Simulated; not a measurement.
Start of a relaxation of (Ti,Al)(N,C) alloy cell Al5Ti3C2N6 (rock salt start), prepared with a machine-learned potential:

```yaml
crystal:
  lattice:
    - [-0.01212, 4.20220, 4.20220]
    - [4.18630, -0.00410, 4.19419]
    - [4.18630, 4.19419, -0.00410]
  atoms:
    - { symbol: Ti, position: [0.99983, 0.00418, 0.99759] }
    - { symbol: Ti, position: [0.99178, 0.00519, 0.50519] }
    - { symbol: Al, position: [0.00785, 0.49571, 0.99570] }
    - { symbol: Ti, position: [0.99983, 0.49759, 0.50419] }
    - { symbol: Al, position: [0.49928, 0.99208, 0.00794] }
    - { symbol: Al, position: [0.49435, 0.00467, 0.50466] }
    - { symbol: Al, position: [0.50033, 0.50000, 0.00000] }
    - { symbol: Al, position: [0.49928, 0.50794, 0.49208] }
    - { symbol: N, position: [0.25621, 0.25185, 0.24294] }
    - { symbol: C, position: [0.25182, 0.25047, 0.75047] }
    - { symbol: N, position: [0.27312, 0.74097, 0.24097] }
    - { symbol: N, position: [0.25621, 0.74294, 0.75185] }
    - { symbol: N, position: [0.74393, 0.25445, 0.24954] }
    - { symbol: C, position: [0.74601, 0.25185, 0.75185] }
    - { symbol: N, position: [0.73625, 0.75057, 0.25057] }
    - { symbol: N, position: [0.74393, 0.74954, 0.75446] }
```

Computed with PBE (plane waves to 420 eV, PAW). Scalar-relativistic, without spin–orbit coupling; the runs are not spin-polarised. Its k-point mesh 6×6×6, Fermi–Dirac width 0.05 eV.

Held fixed: nothing of the cell; free forces relaxed under 0.03 eV/Å.

Problem. What does it relax into, and how much energy is released?

Solution. The energy falls by 0.092 eV, and the end has space group Cm, which the start had and the run cannot lower.

```yaml
crystal:
  lattice:
    - [-0.00207, 4.18264, 4.18264]
    - [4.18095, -0.00934, 4.18991]
    - [4.18095, 4.18991, -0.00934]
  atoms:
    - { symbol: Ti, position: [0.00447, 0.00797, 0.99189] }
    - { symbol: Ti, position: [0.99746, 0.00374, 0.50374] }
    - { symbol: Al, position: [0.99798, 0.50071, 0.00071] }
    - { symbol: Ti, position: [0.00447, 0.49189, 0.50797] }
    - { symbol: Al, position: [0.50023, 0.99827, 0.00011] }
    - { symbol: Al, position: [0.50043, 0.99961, 0.49961] }
    - { symbol: Al, position: [0.50132, 0.49960, 0.99960] }
    - { symbol: Al, position: [0.50023, 0.50011, 0.49827] }
    - { symbol: N, position: [0.25466, 0.25094, 0.24362] }
    - { symbol: C, position: [0.25126, 0.25083, 0.75083] }
    - { symbol: N, position: [0.26366, 0.74458, 0.24458] }
    - { symbol: N, position: [0.25466, 0.74362, 0.75094] }
    - { symbol: N, position: [0.74200, 0.25588, 0.25112] }
    - { symbol: C, position: [0.74872, 0.25043, 0.75043] }
    - { symbol: N, position: [0.73647, 0.75071, 0.25071] }
    - { symbol: N, position: [0.74200, 0.75112, 0.75588] }
```
